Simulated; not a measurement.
Starting structure for SiH4 on the (0001) surface of alpha quartz (every outer O closed by H; a constructed slab, bottom: O), one in a cell of 22 Å², started at the site 'top O'.

Host crystal: alpha quartz, with a band gap (PBE, scalar-relativistic without spin-orbit coupling).

```
CELL_PARAMETERS angstrom
      5.02113     0.00000     0.00000
     -2.51056     4.34842     0.00000
      0.00000     0.00000    30.50000
ATOMIC_POSITIONS crystal
  O  0.61978 0.80781 0.34787
  O  0.35598 0.17901 0.35243
  Si 0.46640 0.49762 0.37938
  O  0.14321 0.45364 0.39834
  O  0.70545 0.56648 0.41985
  Si 0.98202 0.52325 0.43960
  O  0.23799 0.83134 0.46449
  O  0.83354 0.24073 0.47464
  Si 0.51690 0.00038 0.49976
  O  0.59326 0.76001 0.52486
  O  0.40720 0.16944 0.53505
  Si 0.45932 0.47761 0.55991
  O  0.13951 0.43438 0.57966
  O  0.69018 0.54735 0.60117
  Si 0.96937 0.50332 0.62013
  O  0.17759 0.82191 0.64708
  O  0.81252 0.19309 0.65164
  H  0.84452 0.91680 0.34590
  H  0.47675 0.07390 0.34935
  H  0.40347 0.92702 0.65016
  H  0.92832 0.08415 0.65360
  Si 0.81252 0.19309 0.74147
  H  0.09134 0.19309 0.72507
  H  0.81252 0.47191 0.72507
  H  0.53370 0.91427 0.72507
  H  0.81252 0.19309 0.79032
```

Computed with PBE with D3(BJ) dispersion (plane waves to 420 eV, PAW).

Set-up: 26 atoms, 9.4 Å thick at the start with caps and adatoms under the adsorbate (thin: gaps and levels are the slab's own); mesh 5x5x1; 0.01 eV smearing; dipole correction on; 10 atoms held, the rest relaxed; no symmetry held; no spin, no spin-orbit, no U. Held atoms (counted from 1): 1, 2, 3, 4, 5, 6, 7, 8, 18, 19.

**Question.** Which atoms move most when this structure relaxes, how far, and what energy is gained?

**Answer.** the energy falls by 0.12 eV. At the end no host atom lies within bonding distance. In D3-corrected PBE it is, or lies within 0.03 eV of, the lowest of the starts that converged. Moves over a fifth of the largest (Å, atoms counted from 1):

| atom | Δx | Δy | Δz |
|---|---|---|---|
| H24 | -0.08 | 0.07 | 0.46 |
| H23 | -0.05 | 0.09 | 0.42 |
| Si22 | -0.06 | 0.06 | 0.43 |
| H25 | -0.05 | 0.06 | 0.42 |
| H26 | -0.04 | 0.04 | 0.43 |
| O16 | 0.00 | 0.02 | -0.11 |
| H21 | 0.04 | 0.00 | -0.12 |

Path of the relaxation:

| step | E − E_final (eV) | largest force component (eV/Å) |
|---|---|---|
| 1 | 0.123 | 0.444 |
| 2 | 0.029 | 0.143 |
| 3 | 0.010 | 0.098 |
| 4 | 0.008 | 0.127 |
| 5 | 0.001 | 0.089 |
| 6 | 0.000 | 0.037 |
| 7 | 0.000 | 0.016 |
